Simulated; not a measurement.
Base system: Mg3Sb2 (space group P-3m1, No. 164; a = 4.5959 Å, c = 7.2718 Å).

(Cell as relaxed with PBE.)

Levels (PAW, earlier PAW set): PBE (420 eV, scalar-relativistic without spin-orbit coupling); r2SCAN (500 eV, scalar-relativistic without spin-orbit coupling).

Each level relaxes its own structure.

```json
[
 {"base": "volume per atom", "PBE": "26.60 Å³", "r2SCAN": "26.21 Å³"},
 {"base": "lattice parameter a", "PBE": "4.596 Å", "r2SCAN": "4.569 Å"},
 {"base": "band gap", "PBE": "0.15 eV", "r2SCAN": "0.61 eV"}
]
```

The change: every Sb is replaced by Al, then cell and atoms are relaxed.

```
quantity                           PBE   r2SCAN
-----------------------------  -------  -------
shortest interatomic distance  2.852 Å  2.834 Å
c/a ratio                        1.223    1.227
```

PBE's shortest interatomic distance lies 0.018 Å above r2SCAN's (0.6 %); the c/a ratios differ by only 0.004, which doesn't tell the functionals apart, since the PBE cell of Mg3Al2 kept a residual stress of about 0.2 GPa along c. Neither level is exact; r2SCAN is the comparison here, not a measurement.

With Sb present, leaving out spin-orbit coupling can change the band edges. No phonon test of stability was made. As relaxed here, Mg3Al2 is a hypothetical phase, not in the database extracts checked. Mg3Al2 changed shape or symmetry markedly on relaxing and may have left the parent's structure type. A zero or small gap of Mg3Sb2 can be the functional's error rather than a property of the material.
